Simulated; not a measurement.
## Carrier properties of AlP (F-43m)

Here is the system:

```yaml
crystal:
  lattice:
    - [0.00000, 2.73533, 2.73533]
    - [2.73533, 0.00000, 2.73533]
    - [2.73533, 2.73533, 0.00000]
  atoms:
    - { symbol: Al, position: [0.00000, 0.00000, 0.00000] }
    - { symbol: P, position: [0.75000, 0.75000, 0.75000] }
```

Method: HSE06, rigid bands (plane waves, PAW, scalar-relativistic). Cell: cell and atoms relaxed with PBEsol.

The band gap comes out as 2.28 eV. The electron conductivity mass (300 K, dilute) comes out as 0.33 mₑ and the hole conductivity mass (300 K, dilute) comes out as 0.58 mₑ. The effective density of states N_c (300 K) comes out as 1.6e19 cm⁻³ and the effective density of states N_v (300 K) is 9.2e19 cm⁻³. The density-of-states mass, electrons is 0.74 mₑ and the density-of-states mass, holes is 2.4 mₑ. The Seebeck coefficient, n-type 1e19 cm⁻³, 300 K is -260 μV/K. The best n-type power factor at 300 K for τ = 10 fs (best axis; densities from 1e16 to 1e21 cm⁻³ tried, whether or not they can be reached) is 7.7 μW/(cm·K²) at 3e19 cm⁻³ and the Seebeck coefficient, p-type 1e19 cm⁻³, 300 K comes out as 398 μV/K. The best p-type power factor at 300 K for τ = 10 fs (best axis; densities from 1e16 to 1e21 cm⁻³ tried, whether or not they can be reached) is 23 μW/(cm·K²) at 3e20 cm⁻³.

Rigid bands; masses and Seebeck coefficients take one relaxation time τ for all states and one kind of carrier; polarons and phonon drag are left out. Spin-orbit coupling is left out; where it splits the top of the valence band, N_v and the p-type Seebeck coefficient come out somewhat high without it. Geometry: cell and atoms relaxed with PBEsol.
